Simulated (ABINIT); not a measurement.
Worked example: self-consistent single point of CsBa3 (Fm-3m, 4 atoms in the cell) in ABINIT.

Computed with PBEsol, norm-conserving pseudopotentials (PseudoDojo nc-fr-04 PBEsol standard) (plane waves; ABINIT).

```
CsBa3
1.0
    0.00000     5.22128     5.22128
    5.22128     0.00000     5.22128
    5.22128     5.22128     0.00000
Cs Ba
1 3
Direct
  0.00000   0.00000   0.00000
  0.25000   0.25000   0.25000
  0.75000   0.75000   0.75000
  0.50000   0.50000   0.50000
```

Reference input (self-consistent single point, DFT, PBEsol, plane waves, norm-conserving pseudopotentials (PseudoDojo nc-sr-04 PBEsol standard)): pseudos = [Cs.upf, Ba.upf]; ecut = 28 Ha; occopt = 3; tsmear = 0.00183747 Ha; ngkpt = 3 3 3; nshiftk = 1; shiftk = 0.5 0.5 0.5; potentials = PseudoDojo nc-sr-04 PBEsol standard; nband = 27; kptopt = 1; nstep = 80; toldfe = 1e-09 Ha. This run's input differs from it in these lines:

```diff
@@ -1,2 +1,2 @@
-# CsBa3, PseudoDojo nc-sr-04 PBEsol standard
+# CsBa3, PseudoDojo nc-fr-04 PBEsol standard
 pp_dirpath "./"
```

Its files differ too (potentials: PseudoDojo nc-sr-04 PBEsol standard → PseudoDojo nc-fr-04 PBEsol standard).

Log, with long lists cut:

```
--- !BeginCycle
solver: {iscf: 7, nstep: 80, nline: 4, wfoptalg: 0, }
tolerances: {toldfe: 1.00E-09, }
...

     iter   Etot(hartree)      deltaE(h)  residm     vres2
 ETOT  1  -107.34311373217    -1.073E+02 2.198E-02 3.707E+01
 ETOT  2  -107.37883767422    -3.572E-02 5.107E-04 6.823E+00
 ETOT  3  -107.37912385747    -2.862E-04 4.950E-04 5.628E-01
 ETOT  4  -107.37915328020    -2.942E-05 1.777E-04 3.870E-02
 ETOT  5  -107.37915602085    -2.741E-06 2.072E-04 1.803E-03
   [... 2 lines left out ...]
 ETOT  8  -107.37915648496    -1.353E-08 1.882E-05 6.011E-06
 ETOT  9  -107.37915648818    -3.223E-09 1.869E-05 2.182E-07
 ETOT 10  -107.37915648881    -6.332E-10 5.087E-06 1.610E-07
 ETOT 11  -107.37915648896    -1.477E-10 5.021E-06 5.660E-09
 At SCF step   11, etot is converged :
  for the second time, diff in etot=  1.477E-10 < toldfe=  1.000E-09

 Cartesian components of stress tensor (hartree/bohr^3)
  sigma(1 1)=  1.46514609E-05  sigma(3 2)=  0.00000000E+00
  sigma(2 2)=  1.46514609E-05  sigma(3 1)=  0.00000000E+00
  sigma(3 3)=  1.46514609E-05  sigma(2 1)=  0.00000000E+00

 ----iterations are completed or convergence reached----

 reduced coordinates (array xred) for    4 atoms
       0.000000000000      0.000000000000      0.000000000000
       0.250000000000      0.250000000000      0.250000000000
       0.750000000000      0.750000000000      0.750000000000
       0.500000000000      0.500000000000      0.500000000000
 cartesian forces (eV/Angstrom) at end:
    1     -0.00000000000000     0.00000000000000     0.00000000000000
   [... lines left out ...]
 Fermi (or HOMO) energy (hartree) =   0.12842   Average Vxc (hartree)=  -0.26406
 Fermi (or HOMO) energy (eV) =   3.49457   Average Vxc (eV)=  -7.18554
   [... lines left out ...]
total_energy        : -1.07379156488962E+02
total_energy_eV     : -2.92193544578416E+03
band_energy         : -1.48962168911674E+01
...

-Cartesian components of stress tensor (GPa)         [Pressure= -4.3106E-01 GPa]
- sigma(1 1)=  4.31060789E-01  sigma(3 2)=  0.00000000E+00
- sigma(2 2)=  4.31060789E-01  sigma(3 1)=  0.00000000E+00
- sigma(3 3)=  4.31060789E-01  sigma(2 1)=  0.00000000E+00

 Calculation completed.
```

The run converged in 11 iterations. Against the reference run the pressure moves little (-0.44 to -0.43 GPa). Both runs leave out spin–orbit coupling (nspinor = 1), although the nc-fr potentials are fully relativistic, so this change doesn't show the coupling's effect.

The starting cell comes from a database of computed structures (which also holds hypothetical and non-ambient phases and stackings), without a prior relaxation at this level.

Cost on one core of a shared machine: roughly 2 min.
